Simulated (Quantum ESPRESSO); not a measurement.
Worked example: zone-centre phonon calculation of InBi (F-43m, 2 atoms in the cell) in Quantum ESPRESSO.

Computed with LDA (PW92), PseudoDojo standard norm-conserving (LDA) pseudopotentials (plane waves; Quantum ESPRESSO).

```xyz
2
Lattice="-3.3937 0.0000 3.3937 0.0000 3.3937 3.3937 -3.3937 3.3937 0.0000" Properties=species:S:1:pos:R:3 pbc="T T T"
In     0.0000     0.0000     0.0000
Bi    -1.6968     1.6968     1.6968
```

Reference input (self-consistent single point, DFT, LDA (PW92), plane waves, PseudoDojo standard norm-conserving (LDA) pseudopotentials): ecutwfc = 70 Ry; occupations = smearing; smearing = gaussian; degauss = 0.0073499 Ry; potentials = {In: In.upf, Bi: Bi.upf}; K_POINTS = automatic 6 6 6 0 0 0; conv_thr = 1e-10 Ry; mixing_beta = 0.3. This run's input differs from it in these lines:

```diff
@@ -16,3 +16,3 @@
    smearing = 'gaussian'
-   degauss = 0.0073499
+   degauss = 0.036749
 /
```

Step 2 (ph.x):

```fortran
phonons at the zone centre
&INPUTPH
   prefix = 'inbi'
   outdir = './tmp'
   tr2_ph = 1.0d-14
   fildyn = 'dyn.G'
/
0.0 0.0 0.0
```

Step 3 (dynmat.x):

```fortran
&INPUT
   fildyn = 'dyn.G'
   asr = 'simple'
/
```

Output, abridged:

Output of step 1:

```
     Self-consistent Calculation

     iteration #  1     ecut=    70.00 Ry     beta= 0.30

     Threshold (ethr) on eigenvalues was too large:
     Diagonalizing with lowered threshold

     total energy              =    -295.83881446 Ry
     estimated scf accuracy    <       0.02169217 Ry

     iteration #  2     ecut=    70.00 Ry     beta= 0.30

     total energy              =    -295.83753017 Ry
     estimated scf accuracy    <       0.00689145 Ry

     iteration #  3     ecut=    70.00 Ry     beta= 0.30

     total energy              =    -295.83792391 Ry
     estimated scf accuracy    <       0.00076533 Ry

   [... 5 blocks of this kind left out ...]

     iteration #  9     ecut=    70.00 Ry     beta= 0.30

     total energy              =    -295.83799043 Ry
     estimated scf accuracy    <          1.2E-09 Ry

     iteration # 10     ecut=    70.00 Ry     beta= 0.30
     End of self-consistent calculation

     the Fermi energy is     6.5881 ev

!    total energy              =    -295.83799043 Ry
     estimated scf accuracy    <          2.8E-11 Ry
     smearing contrib. (-TS)   =      -0.00467552 Ry
     internal energy E=F+TS    =    -295.83331490 Ry

     convergence has been achieved in  10 iterations

     Forces acting on atoms (cartesian axes, Ry/au):

     atom    1 type  1   force =     0.00000000    0.00000000    0.00000000
     atom    2 type  2   force =     0.00000000   -0.00000000    0.00000000

     Total force =     0.000000     Total SCF correction =     0.000000

          total   stress  (Ry/bohr**3)                   (kbar)     P=      -19.77
  -0.00013440   0.00000000   0.00000000          -19.77        0.00        0.00
   0.00000000  -0.00013440  -0.00000000            0.00      -19.77       -0.00
   0.00000000  -0.00000000  -0.00013440            0.00       -0.00      -19.77

   JOB DONE.
```

Output of step 2:

```
     Reading xml data from directory:

     ./tmp/inbi.save/

     G-vector sticks info
     --------------------
     sticks:   dense  smooth     PW     G-vecs:    dense   smooth      PW
     Sum        1585    1585    451                41655    41655    6375

     Reading collected, re-writing distributed wavefunctions in ./tmp/

     Number and degeneracy of irreps per q-point
       N         xq(1)         xq(2)         xq(3)   N irreps
       1   0.000000000   0.000000000   0.000000000       2
        3   3

     Calculation of q =    0.0000000   0.0000000   0.0000000

     phonons at the zone centre

     bravais-lattice index     =            2
     lattice parameter (alat)  =      12.8263  a.u.
     unit-cell volume          =     527.5255 (a.u.)^3
   [... lines left out ...]
     Using radial grid of 1894 points,  6 beta functions with:

     ./Bi.upf
     Pseudo is Norm-conserving + core correction, Zval = 15.0
     Using radial grid of 1456 points,  8 beta functions with:

     Mode symmetry, T_d (-43m)  point group:

     Atomic displacements:
     There are    2 irreducible representations

     Representation     1      3 modes -  To be done

     Representation     2      3 modes -  To be done

     Alpha used in Ewald sum =   2.7000
     Representation #   1 modes #   1   2   3

     Self-consistent Calculation

      iter #   1   av.it.:   9.2
      thresh= 1.000E-02 alpha_mix =  0.700 |ddv_scf|^2 =  1.464E-06

      iter #   2   av.it.:  16.2
      thresh= 1.210E-04 alpha_mix =  0.700 |ddv_scf|^2 =  8.236E-07

   [... 4 blocks of this kind left out ...]

      iter #   7   av.it.:  15.9
      thresh= 1.416E-08 alpha_mix =  0.700 |ddv_scf|^2 =  6.369E-16
     End of self-consistent calculation

     Convergence has been achieved

     Representation #   2 modes #   4   5   6

     Self-consistent Calculation

      iter #   1   av.it.:   8.6
      thresh= 1.000E-02 alpha_mix =  0.700 |ddv_scf|^2 =  1.313E-06

      iter #   2   av.it.:  16.4
      thresh= 1.146E-04 alpha_mix =  0.700 |ddv_scf|^2 =  6.996E-07

   [... 3 blocks of this kind left out ...]

      iter #   6   av.it.:  15.8
      thresh= 1.220E-07 alpha_mix =  0.700 |ddv_scf|^2 =  5.754E-15

     End of self-consistent calculation

     Convergence has been achieved

     Number of q in the star =    1
     List of q in the star:
          1   0.000000000   0.000000000   0.000000000

     Diagonalizing the dynamical matrix

     q = (    0.000000000   0.000000000   0.000000000 )

 **************************************************************************
   [... lines left out ...]
     freq (    3) =       0.419002 [THz] =      13.976410 [cm-1]
     freq (    4) =       3.891506 [THz] =     129.806668 [cm-1]
     freq (    5) =       3.891506 [THz] =     129.806668 [cm-1]
     freq (    6) =       3.891506 [THz] =     129.806668 [cm-1]
 **************************************************************************

     Mode symmetry, T_d (-43m)  point group:

     freq (   1-   3) =         14.0  [cm-1]   --> T_2  G_15 P_4   I+R
     freq (   4-   6) =        129.8  [cm-1]   --> T_2  G_15 P_4   I+R
   JOB DONE.
```

Output of step 3:

```
     diagonalizing the dynamical matrix ...

 q =      0.00000000     0.00000000     0.00000000
 **************************************************************************
     freq (    1) =      -0.000000 [THz] =      -0.000002 [cm-1]
 (  0.604998   0.000000     0.365233  -0.000000     0.024131  -0.000000   )
 (  0.604998   0.000000     0.365233  -0.000000     0.024131  -0.000000   )
     freq (    2) =       0.000000 [THz] =       0.000000 [cm-1]
 (  0.352641   0.000000    -0.594093   0.000000     0.150659   0.000000   )
 (  0.352641   0.000000    -0.594093   0.000000     0.150659   0.000000   )
     freq (    3) =       0.000000 [THz] =       0.000001 [cm-1]
 ( -0.098092   0.000000     0.116869   0.000000     0.690449   0.000000   )
 ( -0.098092   0.000000     0.116869   0.000000     0.690449   0.000000   )
     freq (    4) =       3.861370 [THz] =     128.801428 [cm-1]
 (  0.876430   0.000000    -0.000000   0.000000     0.000000   0.000000   )
 ( -0.481528   0.000000     0.000000   0.000000     0.000000   0.000000   )
     freq (    5) =       3.861370
     Polarizability (A^3 units)
     multiply by 1.000000 for Clausius-Mossotti correction
         0.000000    0.000000    0.000000
         0.000000    0.000000    0.000000
         0.000000    0.000000    0.000000

     IR activities are in (D/A)^2/amu units

# mode   [cm-1]    [THz]      IR
    1     -0.00   -0.0000    0.0000
    2      0.00    0.0000    0.0000
    3      0.00    0.0000    0.0000
    4    128.80    3.8614    0.0000
    5    128.80    3.8614    0.0000
    6    128.80    3.8614    0.0000

   JOB DONE.
```

The self-consistent step converged in 10 iterations. The zero polarizability and IR activities in step 3 are placeholders, since no dielectric response or Born charges were computed; by symmetry the optical T_2 mode is IR-active.

Summary of the result:
```
Property                                                                   Value
--------------------------------------------------------  ----------------------
Free energy E − TS                                                 -4025.0809 eV
Fermi level (on the code's own zero)                                     6.59 eV
Pressure                                                               -1.98 GPa
Zone-centre frequencies (cm⁻¹; negative means imaginary)  0, 0, 0, 129, 129, 129
```

This zinc-blende cell is a hypothetical phase of InBi; the real compound is tetragonal. The cell comes from a database of computed structures, without a prior relaxation at this level. Its lattice was rescaled by up to half a per cent.
